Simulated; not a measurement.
Consider a periodic stack without vacuum, fcc Pt (1 1 1) on polar orthorhombic Hf0.5Zr0.5O2, ordered (0 1 0), 1 Mg on Hf/Zr sites of the substrate and one O taken out at each interface (film strained to the substrate, faces as cut): substrate slab Mg2Zr4O22Hf6, film Pt16, surface cells [[0, -1], [1, 0]] and [[-2, 1], [0, -2]], film strained by -5.5 and +5.2 %, faces O/O and Pt/Pt as cut (like faces can put a slab off its formula). Its start:

```yaml
crystal:
  lattice:
    - [5.11464, 0.00000, -0.03470]
    - [0.01465, 5.30849, 0.05938]
    - [-0.60522, -1.03368, 25.13605]
  atoms:
    - { symbol: Mg, position: [0.13317, 0.06320, 0.07938] }
    - { symbol: Zr, position: [0.22825, 0.56263, 0.17772] }
    - { symbol: O, position: [0.31215, 0.74003, 0.10805] }
    - { symbol: O, position: [0.47515, 0.86174, 0.21830] }
    - { symbol: O, position: [0.42312, 0.27508, 0.12593] }
    - { symbol: Hf, position: [0.66007, 0.56430, 0.08639] }
    - { symbol: Hf, position: [0.71896, 0.10780, 0.17936] }
    - { symbol: O, position: [0.81816, 0.89865, 0.11315] }
    - { symbol: O, position: [0.88574, 0.41894, 0.14473] }
    - { symbol: O, position: [0.97261, 0.81630, 0.21963] }
    - { symbol: O, position: [0.89505, 0.33296, 0.04578] }
    - { symbol: Zr, position: [0.23167, 0.06139, 0.27511] }
    - { symbol: Zr, position: [0.24733, 0.57485, 0.38100] }
    - { symbol: O, position: [0.39089, 0.72008, 0.31299] }
    - { symbol: O, position: [0.39551, 0.22437, 0.34321] }
    - { symbol: O, position: [0.51067, 0.88062, 0.42468] }
    - { symbol: O, position: [0.48254, 0.35544, 0.23135] }
    - { symbol: Hf, position: [0.73939, 0.61742, 0.27391] }
    - { symbol: Hf, position: [0.75481, 0.13103, 0.38239] }
    - { symbol: O, position: [0.88588, 0.94839, 0.31585] }
    - { symbol: O, position: [0.88857, 0.45150, 0.34039] }
    - { symbol: O, position: [0.00482, 0.83720, 0.41969] }
    - { symbol: O, position: [0.97843, 0.31427, 0.23663] }
    - { symbol: Zr, position: [0.27237, 0.10024, 0.47856] }
    - { symbol: Mg, position: [0.20799, 0.62043, 0.57500] }
    - { symbol: O, position: [0.37921, 0.28976, 0.54923] }
    - { symbol: O, position: [0.48384, 0.82354, 0.52970] }
    - { symbol: O, position: [0.50642, 0.38989, 0.43817] }
    - { symbol: Hf, position: [0.76403, 0.64469, 0.47686] }
    - { symbol: Hf, position: [0.73227, 0.12085, 0.57061] }
    - { symbol: O, position: [0.94410, 0.96194, 0.51227] }
    - { symbol: O, position: [0.88266, 0.44472, 0.54147] }
    - { symbol: O, position: [0.96119, 0.87304, 0.60946] }
    - { symbol: O, position: [0.00543, 0.34236, 0.43616] }
    - { symbol: Pt, position: [0.95406, 0.84717, 0.69178] }
    - { symbol: Pt, position: [0.95071, 0.34666, 0.68874] }
    - { symbol: Pt, position: [0.45168, 0.58951, 0.68853] }
    - { symbol: Pt, position: [0.45579, 0.09398, 0.68899] }
    - { symbol: Pt, position: [0.24791, 0.34910, 0.78043] }
    - { symbol: Pt, position: [0.24933, 0.84873, 0.78086] }
    - { symbol: Pt, position: [0.74755, 0.10060, 0.78082] }
    - { symbol: Pt, position: [0.74683, 0.59957, 0.78069] }
    - { symbol: Pt, position: [0.55234, 0.85558, 0.87344] }
    - { symbol: Pt, position: [0.55235, 0.35611, 0.87398] }
    - { symbol: Pt, position: [0.05435, 0.60517, 0.87362] }
    - { symbol: Pt, position: [0.05336, 0.10468, 0.87300] }
    - { symbol: Pt, position: [0.85782, 0.35590, 0.96297] }
    - { symbol: Pt, position: [0.85650, 0.85535, 0.96421] }
    - { symbol: Pt, position: [0.35525, 0.10794, 0.96481] }
    - { symbol: Pt, position: [0.36003, 0.61307, 0.96602] }
```

The start was prepared with a machine-learned potential, and the result is one local minimum, with the in-plane cell held and forces under 0.04 eV/Å; the film can end far from its bulk form.

All values below come from PBE (plane waves to 420 eV, PAW). Spin–orbit coupling is left out; the runs are not spin-polarised; PBE gaps are too small against experiment. Its k-point mesh 5×5×1, Fermi–Dirac width 0.05 eV.

Problem. Predict the relaxed interface.

Solution. 
- period = 25.01 Å
- gaps between the outermost planes at the two interfaces = 1.81 and 1.81 Å
- Hf–Pt contacts across the interfaces within 1.22 times the sum of covalent radii = 6, mean 3.37 Å
- Mg–Pt contacts across the interfaces within 1.22 times the sum of covalent radii = 4, mean 3.29 Å
- O–Pt contacts across the interfaces within 1.22 times the sum of covalent radii = 2, mean 1.97 Å
